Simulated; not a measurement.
# MoTe2, pressure series

The reference is MoTe2 (space group P6_3/mmc, No. 194; layered, stacked along the Cartesian z axis).

```
CELL_PARAMETERS angstrom
      3.43402     0.00000     0.00000
     -1.71701     2.97395     0.00000
      0.00000     0.00000    13.32941
ATOMIC_POSITIONS crystal
  Te 0.66667 0.33333 0.38621
  Te 0.33333 0.66667 0.88621
  Te 0.33333 0.66667 0.61379
  Te 0.66667 0.33333 0.11379
  Mo 0.66667 0.33333 0.75000
  Mo 0.33333 0.66667 0.25000
```

Cell and atoms are relaxed at each pressure.

All numbers come from Kohn–Sham DFT with the PBEsol-D3(BJ) functional, run with PAW and 420 eV plane waves, no SOC.

Notes on the quantities. enthalpy: H = E + PV relative to the base's energy.

```csv
case,enthalpy,lattice parameter a,band gap
base,–,3.434 Å,0.33 eV
pressure −2 GPa,-0.29 eV/atom,3.465 Å,0.52 eV
pressure −1 GPa,-0.14 eV/atom,3.449 Å,0.42 eV
pressure 3 GPa,+0.42 eV/atom,3.394 Å,0.10 eV
pressure 5 GPa,+0.68 eV/atom,3.371 Å,zero
pressure 7.5 GPa,+1.01 eV/atom,3.345 Å,zero
pressure 10 GPa,+1.33 eV/atom,3.320 Å,zero
```

A case with no gap was solved on a k-mesh chosen for an insulator, which is coarse for it. With Te present, leaving out spin-orbit coupling can change the band edges. Load acts through the strain it causes; cell and atoms are relaxed under it. No phonon test of stability was made. Competing high-pressure phases were not computed. All final runs are without spin polarisation. The zero or small gap of MoTe2 under pressure 3 GPa, MoTe2 under pressure 5 GPa, MoTe2 under pressure 7.5 GPa and MoTe2 under pressure 10 GPa can change with the level of theory.
